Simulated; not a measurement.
Base system: SnSe2 in the 2H-MoS2 type structure (space group P6_3/mmc, No. 194; a hypothetical phase, not in the database extracts checked; its layers, stacked along the Cartesian z axis, have relaxed close together, with Se–Se contacts of only 3.175 Å between them, so it isn't a typical van der Waals crystal; it is metallic here).

SnSe2 has the hexagonal space group P6₃/mmc (No. 194), Pearson symbol hP6. Conventional cell: a = 3.833 Å, b = 3.833 Å, c = 11.505 Å, α = 90.00°, β = 90.00°, γ = 120.00°. Sn on 2c is surrounded by 6 Se at 2.814 Å (trigonal prismatic). Se on 4f is surrounded by 3 Sn at 2.814 Å (trigonal pyramidal). (Neighbours: up to the widest gap in distance over summed covalent radii, below 1.35, at either atom; cation-cation and far metal-metal contacts left out.)

Computed with PBE-D3(BJ)/PAW, no SOC, earlier PAW set.

For the base:

```
Property              Result
-------------------  -------
c/a ratio              3.001
Lattice parameter a  3.833 Å
```

Perturbation: cell and atoms relaxed at a pressure of 0.7 GPa.

### Question
How does this affect the c/a ratio and lattice parameter a?

### Answer
The c/a ratio grows by 0.002, from 3.001 to 3.003; the lattice parameter a shrinks by 0.017 Å (3.833 Å → 3.816 Å).

Load acts through the strain it causes; cell and atoms are relaxed under it. No phonon test of stability was made. The final runs are not spin-polarised.
